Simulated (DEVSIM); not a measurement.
Device: InP n-i-p diode, at 350 K.

```tsv
layer (left to right)	material	thickness (μm)	Nd (cm⁻³)	Na (cm⁻³)	τn (s)	τp (s)
1	InP	0.100	2.4e17	-	6.8e-8	6.8e-8
2	InP	39.0	-	5e13	6.8e-8	6.8e-8
3	InP	0.280	-	1.7e17	2e-8	6.8e-8
```

Left contact: ohmic. Right contact: ohmic. Voltage is applied to the left contact. Recombination: SRH at mid-gap, Auger. Mobility is μmin + (μ − μmin)/(1 + (N/Nref)^α).

This is a model device: material constants are rounded textbook-type values typed into the input, and sizes, dopings and lifetimes were drawn at random. Values at 300 K; Nc and Nv go as T^1.5, mobilities as T to minus their exponent, the gap by Varshni's rule with the affinity fixed.

```tsv
parameter	InP
gap (eV)	1.344
affinity (eV)	4.38
permittivity	12.5
Nc (cm⁻³)	5.7e17
Nv (cm⁻³)	1.1e19
μn (cm²/Vs)	5200
μp (cm²/Vs)	170
μn,min	400
μp,min	10
Nref,n	3e17
Nref,p	4.9e17
αn	0.47
αp	0.62
T exponent of μn	2
T exponent of μp	2
Cn (cm⁶/s)	9e-31
Cp (cm⁶/s)	9e-31
Varshni α (eV/K)	0.000363
Varshni β (K)	162
```

Model (solved in DEVSIM): 1D drift-diffusion, Boltzmann statistics, complete ionisation; no tunnelling, impact ionisation, image-force lowering or self-heating.

**Question.** Tabulate band edges, carrier densities and field at zero bias.

**Answer.** Energies count from the Fermi level of the right contact; mesh points crowd at the junctions.

```json
[
 {"x (μm)": "0.000", "Ec (eV)": "0.033", "Ev (eV)": "-1.295", "n (cm⁻³)": "2.4e17", "p (cm⁻³)": "< 1e2", "field (V/cm)": "≈ 0"},
 {"x (μm)": "0.02755", "Ec (eV)": "0.033", "Ev (eV)": "-1.295", "n (cm⁻³)": "2.4e17", "p (cm⁻³)": "< 1e2", "field (V/cm)": "17"},
 {"x (μm)": "0.06660", "Ec (eV)": "0.034", "Ev (eV)": "-1.294", "n (cm⁻³)": "2.3e17", "p (cm⁻³)": "< 1e2", "field (V/cm)": "1100"},
 {"x (μm)": "0.09628", "Ec (eV)": "0.055", "Ev (eV)": "-1.273", "n (cm⁻³)": "1.2e17", "p (cm⁻³)": "< 1e2", "field (V/cm)": "21000"},
 {"x (μm)": "0.1426", "Ec (eV)": "0.130", "Ev (eV)": "-1.198", "n (cm⁻³)": "9.5e15", "p (cm⁻³)": "< 1e2", "field (V/cm)": "9700"},
 {"x (μm)": "0.2393", "Ec (eV)": "0.192", "Ev (eV)": "-1.136", "n (cm⁻³)": "1.2e15", "p (cm⁻³)": "610", "field (V/cm)": "4600"},
 {"x (μm)": "0.4764", "Ec (eV)": "0.277", "Ev (eV)": "-1.050", "n (cm⁻³)": "7.3e13", "p (cm⁻³)": "10000", "field (V/cm)": "3200"},
 {"x (μm)": "1.437", "Ec (eV)": "0.538", "Ev (eV)": "-0.790", "n (cm⁻³)": "1.3e10", "p (cm⁻³)": "5.8e7", "field (V/cm)": "2400"},
 {"x (μm)": "3.412", "Ec (eV)": "0.861", "Ev (eV)": "-0.467", "n (cm⁻³)": "280000", "p (cm⁻³)": "2.7e12", "field (V/cm)": "930"},
 {"x (μm)": "8.257", "Ec (eV)": "0.950", "Ev (eV)": "-0.378", "n (cm⁻³)": "15000", "p (cm⁻³)": "5.0e13", "field (V/cm)": "≈ 0"},
 {"x (μm)": "19.60", "Ec (eV)": "0.950", "Ev (eV)": "-0.378", "n (cm⁻³)": "15000", "p (cm⁻³)": "5.0e13", "field (V/cm)": "≈ 0"},
 {"x (μm)": "33.14", "Ec (eV)": "0.950", "Ev (eV)": "-0.378", "n (cm⁻³)": "15000", "p (cm⁻³)": "5.0e13", "field (V/cm)": "≈ 0"},
 {"x (μm)": "36.68", "Ec (eV)": "0.952", "Ev (eV)": "-0.376", "n (cm⁻³)": "14000", "p (cm⁻³)": "5.3e13", "field (V/cm)": "28"},
 {"x (μm)": "38.13", "Ec (eV)": "0.968", "Ev (eV)": "-0.360", "n (cm⁻³)": "8300", "p (cm⁻³)": "9.1e13", "field (V/cm)": "310"},
 {"x (μm)": "38.82", "Ec (eV)": "1.020", "Ev (eV)": "-0.308", "n (cm⁻³)": "1500", "p (cm⁻³)": "5.1e14", "field (V/cm)": "1700"},
 {"x (μm)": "39.00", "Ec (eV)": "1.070", "Ev (eV)": "-0.257", "n (cm⁻³)": "280", "p (cm⁻³)": "2.7e15", "field (V/cm)": "4600"},
 {"x (μm)": "39.07", "Ec (eV)": "1.123", "Ev (eV)": "-0.205", "n (cm⁻³)": "< 1e2", "p (cm⁻³)": "1.5e16", "field (V/cm)": "11000"},
 {"x (μm)": "39.10", "Ec (eV)": "1.172", "Ev (eV)": "-0.156", "n (cm⁻³)": "< 1e2", "p (cm⁻³)": "7.9e16", "field (V/cm)": "19000"},
 {"x (μm)": "39.16", "Ec (eV)": "1.195", "Ev (eV)": "-0.133", "n (cm⁻³)": "< 1e2", "p (cm⁻³)": "1.7e17", "field (V/cm)": "150"},
 {"x (μm)": "39.25", "Ec (eV)": "1.195", "Ev (eV)": "-0.133", "n (cm⁻³)": "< 1e2", "p (cm⁻³)": "1.7e17", "field (V/cm)": "≈ 0"},
 {"x (μm)": "39.33", "Ec (eV)": "1.195", "Ev (eV)": "-0.133", "n (cm⁻³)": "< 1e2", "p (cm⁻³)": "1.7e17", "field (V/cm)": "≈ 0"},
 {"x (μm)": "39.38", "Ec (eV)": "1.195", "Ev (eV)": "-0.133", "n (cm⁻³)": "< 1e2", "p (cm⁻³)": "1.7e17", "field (V/cm)": "≈ 0"}
]
```
